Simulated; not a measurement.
Functionals compared on F on the 1x1 (100) surface of rock-salt LiF (cut with top plane F + Li), one in a 2x2 cell, started at the site 'top Li', in the program (plane waves, PAW). The structure was relaxed with PBE; the other rows are single points on it, each with its references at the same level. Cutoff 420 eV (500 eV for r2SCAN). The points keep PBE's geometry, so the relaxation of a polaron and the settling of charge on one site are left out. HSE06 used the coarser mesh 3x3x1.

Host crystal: rock-salt LiF, with a band gap (PBE, scalar-relativistic without spin-orbit coupling).

Slab: 33 atoms, 6.1 Å thick at the start under the adsorbate (thin: gaps and levels are the slab's own); k 4x4x1, smearing 0.01 eV, dipole-corrected; 16 atoms held, the rest relaxed; held to the start's symmetry, so lower structures may exist; spin-polarised, ending with about 1.0 μB a cell, a value that depends on the mesh; orders that need a larger cell were not tried, no spin-orbit, no U, no dispersion correction. With F on it, the slab shows no gap over 0.04 eV on its mesh: the hole that F brings is shared among partly filled levels. This also holds for RPBE and r2SCAN, while HSE06 ends with whole occupations, so its row differs in electronic state as well as in functional. It is one chosen start, not shown to be the lowest state of the adsorbate. These notes are the PBE run's. r2SCAN: The program's check for a lower electronic state was not made. HSE06: The program's check for a lower electronic state was not made. Adsorption energies are against ½ F2(g). A negative adsorption energy means that the adsorbate is more stable on the surface than in its reference.

| functional | adsorption energy (eV) |
|---|---|
| PBE | 0.78 |
| RPBE | 0.77 |
| r2SCAN | 0.95 |
| HSE06 | 0.85 |

The program is a code for electronic structure.
